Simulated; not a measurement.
Functionals compared on the (111) surface of fcc Ni, ferromagnetic in its 1x1 cell, outermost plane spacing 2.03 Å in the ideal cut, in the program (plane waves, PAW). The structure was relaxed with PBE; the other rows are single points on it, each with its references at the same level. Cutoff 420 eV.

Slab: 6 atoms, 10.2 Å thick at the start (thin: gaps and levels are the slab's own); k 17x17x1, smearing 0.1 eV, dipole-corrected; all atoms relaxed; start symmetry kept, larger cells not searched; spin-polarised, no spin-orbit, no U. These notes are the PBE run's.

| functional | surface energy (J/m²) | work function of the top face (eV) | magnetic moment of the cell (μB) | rough cost of the single point |
|---|---|---|---|---|
| PBE | 1.95 | 5.06 | 3.92 | – |
| LDA | 2.52 | 5.44 | 3.76 | about 2.7 core-minutes (a rough figure) |
| PBEsol | 2.33 | 5.19 | 3.92 | about 110 core-seconds (a rough figure) |
| RPBE | 1.71 | 4.88 | 3.96 | around 90 core-seconds (rough) |

The program is an electronic-structure code.
